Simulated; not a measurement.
**A computed series for KNbO3: response to strain**

The parent structure is KNbO3 in the cubic perovskite structure (space group Pm-3m, No. 221; a = 3.986 Å). Axes: x, y, z lie along the cube axes.

Strains are applied to the cell and any free atomic positions relax; under biaxial strain the out-of-plane vector relaxes too; under stress the whole cell relaxes.

Method: PBEsol, no SOC.

```tsv
change	band gap	gap character	smallest direct gap
base	1.53 eV	indirect, R → Γ	2.18 eV
biaxial strain +2.70 %, plane normal [001], relaxed out of plane	___	indirect, A → Γ	2.07 eV
isotropic strain +1.92 %	1.42 eV	indirect, R → Γ	2.08 eV
tensor shear ε_yz = −1.62 %	1.47 eV	indirect, T → Γ	2.07 eV
uniaxial stress, 2 GPa tension along x	1.52 eV	indirect, A → Γ	2.17 eV
uniaxial stress, 1 GPa tension along x	1.52 eV	indirect, A → Γ	2.18 eV
tensor shear ε_xy = +0.79 %	1.50 eV	indirect, T → Γ	2.13 eV
```

### Question
Some entries are withheld; estimate them.

### Answer

- biaxial strain +2.70 %, plane normal [001], relaxed out of plane, band gap: 1.39 eV

Beyond what the load breaks, stability against distortions was not tested. Many cubic perovskites are stable only at high temperature; tilts and polar distortions were not tested. This is not the structure that KNbO3 has at room temperature and ambient pressure. Labels are those of the standard path for the cell's own space group.
